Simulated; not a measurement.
## LaFePO, pressure series

The reference is LaFePO (space group P4/nmm, No. 129; a = 3.883 Å, c = 8.375 Å; non-magnetic; a cell from a computed database, its experimental status unchecked).

Cell and atoms are relaxed at each pressure.

All numbers come from PBEsol, no SOC.

Notes on the quantities. enthalpy: H = E + PV relative to the base's energy.

```tsv
change	enthalpy	density	c/a ratio
base	–	6.36 g/cm³	2.157
pressure −2 GPa	-0.20 eV/atom	6.24 g/cm³	2.170
pressure −1 GPa	-0.10 eV/atom	___	2.164
pressure 0.3 GPa	+0.03 eV/atom	6.38 g/cm³	___
pressure 0.7 GPa	+0.07 eV/atom	___	___
pressure 1.5 GPa	+0.15 eV/atom	6.44 g/cm³	2.148
pressure 3 GPa	+0.29 eV/atom	6.52 g/cm³	2.138
pressure 5 GPa	+0.48 eV/atom	6.62 g/cm³	2.127
pressure 7.5 GPa	+0.72 eV/atom	6.75 g/cm³	2.113
pressure 10 GPa	+0.95 eV/atom	6.86 g/cm³	2.100
```

Question: Fill in the withheld entries from the trend.

Answer: 
- pressure −1 GPa, density: 6.30 g/cm³
- pressure 0.3 GPa, c/a ratio: 2.155
- pressure 0.7 GPa, density: 6.40 g/cm³
- pressure 0.7 GPa, c/a ratio: 2.152

Load acts through the strain it causes; cell and atoms are relaxed under it. No phonon test of stability was made. Competing high-pressure phases were not computed. Starting moments died away, wholly or in part, for the base; another magnetic solution may exist. No Hubbard U is applied and the magnetic state is the run's own (LaFePO not spin-polarised; LaFePO non-magnetic); small cells can't hold the antiferromagnetic order that many such compounds have, so gaps and moments can be off. The final runs are not spin-polarised.
